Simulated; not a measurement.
Unnamed-code run on SrF2 (I4mm, 3 atoms in the cell): self-consistent single point.

Level of theory: PBE, harder PAW files (source: dft) (plane waves; the unnamed code).

```
SrF2
1.0
    0.00000     2.88550     2.88550
    2.88550     0.00000     2.88550
    2.88550     2.88550     0.00000
Sr F
1 2
Direct
  0.00866   0.00866   0.99134
  0.25000   0.25000   0.25000
  0.75000   0.75000   0.75000
```

Reference input (self-consistent single point, DFT, PBE, plane waves, PAW files): basis.ecutwfc = 30.9 Ry; kpoints.mp_grid.grid = 7 7 7; hamiltonian.xc = pbe; hamiltonian.pseudopotentials = {kind: paw} (the program's default PAW files); scf.occupations.method = fermi_dirac; scf.occupations.width = 0.0015 Ry. This run's input differs from it in these lines:

Unnamed-code input:
```diff
@@ -11,3 +11,3 @@
 basis:
-  ecutwfc: 30.9 Ry
+  ecutwfc: 65.4 Ry
 kpoints:
@@ -16,3 +16,3 @@
   xc: pbe
-  pseudopotentials: { kind: paw }
+  pseudopotentials: { kind: paw, source: dft }
 scf:
```

Output, abridged:

```
SCF iter   1: F=—  HF=-5170.263659 eV  |F-HF|=—  |Δ(HF+E_count)|=         —  Δρ=1.36e-1  dr2=7.94e0  ethr=3.10e-3  ⟨swp⟩=8.2  Hψ=4022  notcnv=0
all-band conjugate gradients solve this SCF's bands
preconditioner: auto → none
SCF iter   2: F=—  HF=-5168.400174 eV  |F-HF|=—  |Δ(HF+E_count)|=    1.86e0  Δρ=9.34e-2  dr2=2.54e0  ethr=3.10e-3  ⟨swp⟩=3.7  Hψ=1811  notcnv=0
   [... lines left out ...]
SCF iter   5: F=—  HF=-5167.727182 eV  |F-HF|=—  |Δ(HF+E_count)|=   3.63e-3  Δρ=1.03e-3  dr2=4.49e-4  ethr=2.48e-5  ⟨swp⟩=3.0  Hψ=1098  notcnv=0
SCF iter   6: F=—  HF=-5167.727071 eV  |F-HF|=—  |Δ(HF+E_count)|=   1.12e-4  Δρ=1.98e-4  dr2=1.91e-5  ethr=1.87e-6  ⟨swp⟩=2.0  Hψ=920  notcnv=0
SCF iter   7: F=—  HF=-5167.727047 eV  |F-HF|=—  |Δ(HF+E_count)|=   2.31e-5  Δρ=1.44e-5  dr2=6.15e-8  ethr=4.17e-10  ⟨swp⟩=6.8  Hψ=4311  notcnv=0
SCF iter   8: F=-5167.727047 eV  HF=-5167.727047 eV  |F-HF|=4.50e-9  |Δ(HF+E_count)|=   5.10e-9  Δρ=4.17e-6  dr2=8.33e-9  ethr=2.56e-10  ⟨swp⟩=2.2  Hψ=2404  notcnv=0
SCF 1 converged in 8 iterations: F = -5167.727047 eV  dr2 = 8.33e-9
Free energy (F): -5167.727047 eV
Internal energy: -5167.727047 eV  (E = F + TS)
E sigma→0 (E₀):  -5167.727047 eV
Fermi energy:    6.792788 eV
--- Forces (eV/Å), atoms counted from 1 ---
  atom   1  Sr    -0.00000000     0.00000000    -0.23455141
  atom   2  F     -0.00000000    -0.00000000     0.11731039
  atom   3  F      0.00000000     0.00000000     0.11731039
--- Stress (GPa, compression-positive) ---
        3.280874       0.000000       0.000000
        0.000000       3.280874       0.000000
        0.000000       0.000000       3.225842
  P = ⅓ Tr σ = 3.2625 GPa (32.625 kbar)
  The stress holds the Pulay correction. Without it, at fixed plane waves, as pw.x and ABINIT print it: P = 2.8265 GPa
```

The run converged in 8 iterations. Against the reference run the pressure hardly changes (3.28 to 3.26 GPa), the largest force moves little (0.234 to 0.235 eV/Å) and the gap on the mesh hardly changes (7.047 to 7.044 eV).

The starting cell has typed, rounded lattice constants, without a prior relaxation at this level. Its lattice was rescaled by up to half a per cent. One atom was moved a little off its site on purpose. The unnamed code's pressure includes its estimate of the finite-basis (Pulay) stress. The cutoff lies below the one recommended for these files.
